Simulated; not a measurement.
Reference: monolayer SnSe, PBE, rigid bands (plane waves, PAW, scalar-relativistic); axes and stresses refer to this cell.

```xyz
4
Lattice="4.2923 0.0000 0.0000 0.0000 4.3926 0.0000 0.0000 0.0000 19.0225" Properties=species:S:1:pos:R:3 pbc="T T T"
Sn     3.2193     4.0035    10.8834
Sn     1.0731     1.8072     8.1391
Se     1.0731     2.0346    10.8540
Se     3.2193    -0.1617     8.1685
```

* **hole conductivity mass**: 0.149 mₑ
* **electron conductivity mass**: 0.145 mₑ
* **band gap**: 0.93 eV

```json
[
 {"Change": "biaxial strain +5 %", "hole conductivity mass": "0.40 mₑ", "electron conductivity mass": "(withheld)", "band gap": "(withheld)"},
 {"Change": "biaxial strain -1 %", "hole conductivity mass": "0.123 mₑ", "electron conductivity mass": "0.128 mₑ", "band gap": "0.77 eV"},
 {"Change": "biaxial strain -2 %", "hole conductivity mass": "(withheld)", "electron conductivity mass": "0.113 mₑ", "band gap": "0.61 eV"}
]
```

Question: Some entries are withheld; supply them.

Answer: 
- biaxial strain +5 %, electron conductivity mass: 0.26 mₑ
- biaxial strain +5 %, band gap: 1.33 eV
- biaxial strain -2 %, hole conductivity mass: 0.100 mₑ

Masses are for dilute carriers at 300 K, harmonic means over directions unless an axis is named. Spin-orbit coupling is left out. The structure type is held under load, also where the real crystal would transform.
